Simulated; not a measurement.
Take Al in the fcc (Cu type) structure (space group Fm-3m, No. 225; a = 4.0405 Å) as the base. Axes: x, y, z lie along the cube axes.

Calculations: PBE (PAW, without spin-orbit coupling).

Before the change:

The volume per atom is 16.49 Å³.

One thing is altered: compressive biaxial strain of 3.45 % in the plane normal to [110], as in epitaxy on a mismatched substrate; the out-of-plane cell vector and the atoms relax.

Question: Estimate the effect on the volume per atom.

Answer: The volume per atom falls by 0.52 Å³ to 15.97 Å³.

Without a gap, meshes like the base's 20×20×20 leave anisotropic stresses uncertain by several tenths of a GPa, and small strain energies with them. Stability against distortions was not tested.
